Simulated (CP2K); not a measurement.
A self-consistent single point of BaCd₂P₂ (P1, 5 atoms in the cell) with CP2K.

Method of the run: LDA (Pade form), GPW, DZVP-MOLOPT-SR-GTH basis, GTH-PADE potentials (GTH_POTENTIALS) run with CP2K.

The change in words: atoms moved at random. Reference geometry:
```yaml
crystal:
  lattice:
    - [4.39505, 0.00000, 0.00000]
    - [-2.19752, 3.80622, 0.00000]
    - [0.00000, 0.00000, 7.54251]
  atoms:
    - { symbol: Ba, position: [0.00000, 0.00000, 0.00000] }
    - { symbol: Cd, position: [0.66667, 0.33333, 0.36969] }
    - { symbol: Cd, position: [0.33333, 0.66667, 0.63031] }
    - { symbol: P, position: [0.66667, 0.33333, 0.73157] }
    - { symbol: P, position: [0.33333, 0.66667, 0.26843] }
```

Reference input (self-consistent single point, DFT LDA (Pade form), GPW, DZVP-MOLOPT-SR-GTH basis, GTH-PADE potentials (GTH_POTENTIALS)): CUTOFF = 500 Ry; REL_CUTOFF = 50 Ry; SMEAR/METHOD = FERMI_DIRAC; ELECTRONIC_TEMPERATURE = 116.05 K; KPOINTS/SCHEME = MONKHORST-PACK 5 5 3; XC_FUNCTIONAL = PADE; Ba/BASIS_SET = DZVP-MOLOPT-SR-GTH-q10; Ba/POTENTIAL = GTH-PADE-q10; Cd/BASIS_SET = DZVP-MOLOPT-SR-GTH-q12; Cd/POTENTIAL = GTH-PADE-q12; P/BASIS_SET = DZVP-MOLOPT-SR-GTH-q5; P/POTENTIAL = GTH-PADE-q5. This run's input differs from it in these lines:

```diff
@@ -70,7 +70,7 @@
       SCALED
-      Ba       0.00000000     0.00000000     0.00000000
-      Cd       0.66666700     0.33333300     0.36969000
-      Cd       0.33333300     0.66666700     0.63031000
-      P        0.66666700     0.33333300     0.73157000
-      P        0.33333300     0.66666700     0.26843000
+      Ba       0.00364200    -0.00016300     0.00413600
+      Cd       0.66538000     0.33311400     0.36669100
+      Cd       0.31589100     0.65654700     0.63001500
+      P        0.68547600     0.32410900     0.73642700
+      P        0.32961100     0.68639300     0.26273100
     &END COORD
```

Output (repeated stretches shortened):

```
 SCF WAVEFUNCTION OPTIMIZATION

  Step     Update method      Time    Convergence         Total energy    Change
     1 NoMix/Diag. 0.40E+00      -     1.57525329      -131.4544385138 -1.31E+02
     2 Broy./Diag. 0.40E+00      -     0.09413724      -131.8699345418 -4.15E-01
     3 Broy./Diag. 0.40E+00      -     0.10255132      -131.2146838245  6.55E-01
     4 Broy./Diag. 0.40E+00      -     0.02027356      -130.9716266200  2.43E-01
     5 Broy./Diag. 0.40E+00      -     0.00840271      -130.9966480029 -2.50E-02
     6 Broy./Diag. 0.40E+00      -     0.00311392      -131.0060971057 -9.45E-03
   [... 7 lines left out ...]
    14 Broy./Diag. 0.40E+00      -     0.00000110      -131.0148088923  9.94E-06
    15 Broy./Diag. 0.40E+00      -     0.00000053      -131.0148124705 -3.58E-06
    16 Broy./Diag. 0.40E+00      -     0.00000025      -131.0148136115 -1.14E-06
    17 Broy./Diag. 0.40E+00      -     0.00000005      -131.0148134252  1.86E-07
  *** SCF run converged in    17 steps ***

  Overlap energy of the core charge distribution:               0.00000000014279
  Self energy of the core charge distribution:               -232.75658719335939
  Core Hamiltonian energy:                                     64.85712090505437
  Hartree energy:                                              56.95932944381943
  Exchange-correlation energy:                                -20.07467658080752
  Electronic entropic energy:                                  -0.00000000000001
  Fermi energy:                                                 0.23751672797176

  Total energy:                                              -131.01481342515029
  Total energy (extrapolated to T->0):                       -131.01481342515029

                     Mulliken Population Analysis

   [... lines left out ...]

 STRESS| Analytical stress tensor [bar]
 STRESS|                        x                   y                   z
 STRESS|      x       -1.36572470772E+04   3.50616570677E+03   8.92436576382E+02
 STRESS|      y        3.50616570677E+03  -1.54172284806E+04  -3.23588628055E+03
 STRESS|      z        8.92436576382E+02  -3.23588628055E+03  -2.58760967248E+04
 STRESS| 1/3 Trace                                            -1.83168574275E+04
```

The run converged in 17 iterations. Against the reference run the free energy goes up by 18.2 meV/atom, the pressure goes from -1.93 to -1.83 GPa, the largest force goes from 0.066 to 0.739 eV/Å and the gap on the mesh goes from 0.562 to 0.522 eV.

The starting cell comes from a database of computed structures (which also holds hypothetical and non-ambient phases and stackings), without a prior relaxation at this level. Its lattice was rescaled by a random factor within 2.5 % of one. For this run, on top of that: atoms moved at random. Values carry the incompleteness of an atom-centred basis.

Cost on one core of a shared machine: roughly 70 s.
